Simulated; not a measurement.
The reference is HfO2 in the fluorite structure (space group Fm-3m, No. 225; a = 5.0438 Å). Axes: x, y, z lie along the cube axes.

Now apply this change: strain tensor (xx, yy, zz, yz, xz, xy) = (−1.40, −0.83, −0.60, −0.09, +0.50, −0.21) %, atoms relaxed at fixed cell.

Levels (PAW): PBEsol (420 eV, no spin-orbit coupling); r2SCAN (500 eV, no spin-orbit coupling); HSE06 (420 eV, spin-orbit coupling left out).

One geometry, relaxed with PBEsol, under each level:

```json
[
 {"level": "PBEsol", "band gap": "3.70 eV", "lowest conduction level above the VBM at special points": "V 3.70 eV; U 3.70 eV; T 3.70 eV; Γ 3.77 eV", "electron mass": "1.1 mₑ along k, 0.69 mₑ across (at V)", "hole mass": "–", "pressure": "80.0 kbar"},
 {"level": "r2SCAN", "band gap": "4.35 eV", "lowest conduction level above the VBM at special points": "V 4.35 eV; U 4.35 eV; T 4.35 eV; Γ 4.41 eV", "electron mass": "1.1 mₑ along k, 0.74 mₑ across (at V)", "hole mass": "0.28 mₑ along k, 2.8 mₑ across (at T)", "pressure": "108.9 kbar"},
 {"level": "HSE06", "band gap": "(withheld)", "lowest conduction level above the VBM at special points": "(withheld)", "electron mass": "–", "hole mass": "–", "pressure": "–"}
]
```

Q: Give the withheld HSE06 results.

A: 
- HSE06, band gap: 5.46 eV
- HSE06, lowest conduction level above the VBM at special points: V 5.46 eV; U 5.46 eV; T 5.46 eV; Γ 5.57 eV

Single points use the geometry relaxed with PBEsol. Their cutoffs differ, which shifts pressures a little. HSE06 was sampled on its mesh, a few special points and the semilocal edge points, so its gap is an upper bound. Spin-orbit coupling, missing from the scalar runs, can matter with Hf. Masses are band curvatures over ±0.01 Å⁻¹ around the edge. Along k means along the line from Γ to the band edge. No phonon test of stability was made. This is not the structure that HfO2 has at room temperature and ambient pressure. k-point labels follow each cell's own Brillouin zone.
